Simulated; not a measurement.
Starting structure for Al on the 1x1 (111) surface of fcc Cu, one in a 2x2 cell, started at the site 'bridge Cu-Cu (span 2.6 Å)'.

```yaml
crystal:
  lattice:
    - [5.13360, 0.00000, 0.00000]
    - [-2.56680, 4.44582, 0.00000]
    - [0.00000, 0.00000, 25.50000]
  atoms:
    - { symbol: Cu, position: [0.16667, 0.33333, 0.37817] }
    - { symbol: Cu, position: [0.16667, 0.83333, 0.37817] }
    - { symbol: Cu, position: [0.66667, 0.33333, 0.37817] }
    - { symbol: Cu, position: [0.66667, 0.83333, 0.37817] }
    - { symbol: Cu, position: [0.33333, 0.16667, 0.45940] }
    - { symbol: Cu, position: [0.33333, 0.66667, 0.45940] }
    - { symbol: Cu, position: [0.83333, 0.16667, 0.45940] }
    - { symbol: Cu, position: [0.83333, 0.66667, 0.45940] }
    - { symbol: Cu, position: [0.00000, 0.00000, 0.54060] }
    - { symbol: Cu, position: [0.00000, 0.50000, 0.54060] }
    - { symbol: Cu, position: [0.50000, 0.00000, 0.54060] }
    - { symbol: Cu, position: [0.50000, 0.50000, 0.54060] }
    - { symbol: Cu, position: [0.16667, 0.33333, 0.62183] }
    - { symbol: Cu, position: [0.16667, 0.83333, 0.62183] }
    - { symbol: Cu, position: [0.66667, 0.33333, 0.62183] }
    - { symbol: Cu, position: [0.66667, 0.83333, 0.62183] }
    - { symbol: Al, position: [0.16667, 0.08333, 0.71046] }
```

Computed with PBE (plane waves to 420 eV, PAW).

Set-up: 17 atoms, 6.2 Å thick at the start under the adsorbate (thin: gaps and levels are the slab's own); mesh 6x6x1; 0.1 eV smearing; dipole correction on; 8 atoms held, the rest relaxed; symmetry of the start imposed; no spin, no spin-orbit, no U, no dispersion correction. Held atoms (counted from 1): 1, 2, 3, 4, 5, 6, 7, 8.

Task: Which atoms move most when this structure relaxes, how far, and what energy is gained?

Result: the energy falls by 0.24 eV. At the end it is bonded to 3 Cu. In PBE it is, or lies within 0.03 eV of, the lowest of the starts that converged. Moves over a fifth of the largest (Å, atoms counted from 1):

```tsv
atom	Δx	Δy	Δz
Al17	0.64	0.37	-0.36
```

Path of the relaxation:

| step | E − E_final (eV) | largest force component (eV/Å) |
|---|---|---|
| 1 | 0.245 | 0.877 |
| 2 | 0.122 | 0.499 |
| 3 | 0.077 | 0.444 |
| 4 | 0.048 | 0.206 |
| 5 | 0.031 | 0.096 |
| 6 | 0.014 | 0.104 |
| 7 | 0.002 | 0.043 |
| 8 | 0.000 | 0.019 |
